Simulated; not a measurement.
The (110) surface of CoAl in its 1x1 cell (cut with top plane Al + Co, bottom plane Al + Co), outermost plane spacing 2.02 Å in the ideal cut

Calculation: PBE (plane waves to 420 eV, PAW).

Set-up: 14 atoms, Al7Co7, 12.1 Å thick at the start; mesh 13x9x1; 0.1 eV smearing; dipole correction on; all atoms relaxed; start symmetry kept, larger cells not searched; no spin (magnetic order not tried), no spin-orbit, no U.

```
Property                                                   Value
-----------------------------------  ---------------------------
surface energy (mean of both faces)                    2.14 J/m²
surface energy before relaxation                       2.22 J/m²
work function of the top face                            4.84 eV
energy released by relaxation                            0.12 eV
cost                                 very roughly 3 core-minutes
```
